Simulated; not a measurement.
Given:

```
CELL_PARAMETERS angstrom
     -0.02759     2.00580     2.00580
      2.00580    -0.02759     2.00580
      2.00580     2.00580    -0.02759
ATOMIC_POSITIONS crystal
  Li 0.00000 0.00000 0.00000
  F  0.50000 0.50000 0.50000
```

All values below come from r2SCAN, rigid bands (plane waves, PAW, scalar-relativistic). Condition of this run: biaxial stress in (111) of -2.4 GPa (compression positive) (the target of the relaxation). How the cell was made: cell and atoms relaxed with PBEsol, then loaded as said.

Question: Predict the hole conductivity mass at 300 K from the diagonal element of the conductivity along a Cartesian axis (n e² τ/σ_xx; x, y and z are alike). How does the mass along [111] compare with that in the (111) plane?

Answer: 3.4 mₑ from σ_xx. The conductivity tensor has large positive off-diagonal elements, so holes are much lighter along [111] than in the (111) plane.

Question: Predict the electron conductivity mass (n e² τ/σ) at 300 K, by direction if it differs.

Answer: 0.88 mₑ.

Question: And the band gap?

Answer: 9.91 eV at this level; semilocal functionals usually fall short of the measured gap.

Rigid bands, one relaxation time for all states, no polarons. Spin-orbit coupling is left out. Geometry: cell and atoms relaxed with PBEsol.
